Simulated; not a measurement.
## Response to strain in ZnS

Take ZnS in the zinc blende structure (space group F-43m, No. 216) as the base.

```yaml
crystal:
  lattice:
    - [0.00000, 2.72175, 2.72175]
    - [2.72175, 0.00000, 2.72175]
    - [2.72175, 2.72175, 0.00000]
  atoms:
    - { symbol: S, position: [0.75000, 0.75000, 0.75000] }
    - { symbol: Zn, position: [0.00000, 0.00000, 0.00000] }
```

Cartesian axes are those of the cell as printed.

Strains are applied to the cell and any free atomic positions relax; under biaxial strain the out-of-plane vector relaxes too.

Calculations: PBE (PAW, no spin-orbit coupling), earlier PAW set.

Notes on the quantities. energy relative to the base: free energy F.

```json
[
 {"case": "base", "volume per atom": "20.16 Å³", "energy relative to the base": "0 meV/atom", "band gap": "2.01 eV"},
 {"case": "biaxial strain +2.45 %, plane normal [001], relaxed out of plane", "volume per atom": "20.56 Å³", "energy relative to the base": "+6.3 meV/atom", "band gap": "1.81 eV"},
 {"case": "biaxial strain +0.54 %, plane normal [110], relaxed out of plane", "volume per atom": "20.31 Å³", "energy relative to the base": "+0.5 meV/atom", "band gap": "1.95 eV"},
 {"case": "isotropic strain −2.27 %", "volume per atom": "18.82 Å³", "energy relative to the base": "+22 meV/atom", "band gap": "2.31 eV"},
 {"case": "isotropic strain −1.06 %", "volume per atom": "19.53 Å³", "energy relative to the base": "+4.6 meV/atom", "band gap": "2.15 eV"},
 {"case": "uniaxial strain ε_yy = +2.46 %", "volume per atom": "20.66 Å³", "energy relative to the base": "+3.6 meV/atom", "band gap": "1.88 eV"},
 {"case": "uniaxial strain ε_yy = +2.61 %", "volume per atom": "20.69 Å³", "energy relative to the base": "+4.0 meV/atom", "band gap": "1.87 eV"},
 {"case": "uniaxial strain ε_zz = +0.65 %", "volume per atom": "20.29 Å³", "energy relative to the base": "+0.2 meV/atom", "band gap": "1.98 eV"},
 {"case": "uniaxial strain ε_zz = +0.85 %", "volume per atom": "20.33 Å³", "energy relative to the base": "…", "band gap": "…"},
 {"case": "tensor shear ε_xy = +0.46 %", "volume per atom": "20.16 Å³", "energy relative to the base": "+0.2 meV/atom", "band gap": "1.99 eV"}
]
```

**Question.** Some entries are withheld; estimate them.

**Answer.** 
- uniaxial strain ε_zz = +0.85 %, energy relative to the base: +0.4 meV/atom
- uniaxial strain ε_zz = +0.85 %, band gap: 1.97 eV

A biaxial case was relaxed in a doubled cell and then solved in the primitive one. No phonon test of stability was made.
